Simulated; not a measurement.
## BaTiO3 with two functionals, isotropic strain +1.13 %

The parent structure is BaTiO$_{3}$ (space group R3m, No. 160; a = 5.727 Å, c = 7.071 Å (hexagonal axes)).

(Cell as relaxed with PBE.)

Levels (PAW, earlier PAW set): PBE (420 eV, no spin-orbit coupling); r2SCAN (500 eV, no spin-orbit coupling).

Each level relaxes its own structure.

| base | PBE | r2SCAN |
|---|---|---|
| volume per atom | 13.39 Å³ | 13.03 Å³ |
| lattice parameter a | 572.7 pm | 568.0 pm |

Perturbation: every lattice vector is stretched by 1.13 %; the atoms relax in the strained cell.

| quantity | PBE | r2SCAN |
|---|---|---|
| pressure (mean of the normal stresses, compression positive) | -2.88 GPa | … |
| energy relative to the base (free energy F) | +4.3 meV/atom | … |
| largest internal atomic displacement | 0.026 Å | … |

**Question.** What does r2SCAN give?

**Answer.** 
- pressure (mean of the normal stresses, compression positive), r2SCAN: -3.50 GPa
- energy relative to the base (free energy F), r2SCAN: +5.1 meV/atom
- largest internal atomic displacement, r2SCAN: 0.028 Å

PBE's pressure lies 0.62 GPa above r2SCAN's; PBE's energy relative to the base lies 0.8 meV/atom below r2SCAN's. Neither level is exact; r2SCAN is the comparison here, not a measurement.

Stability against distortions was not tested. All final runs are without spin polarisation. This is not the structure that BaTiO3 has at room temperature and ambient pressure.
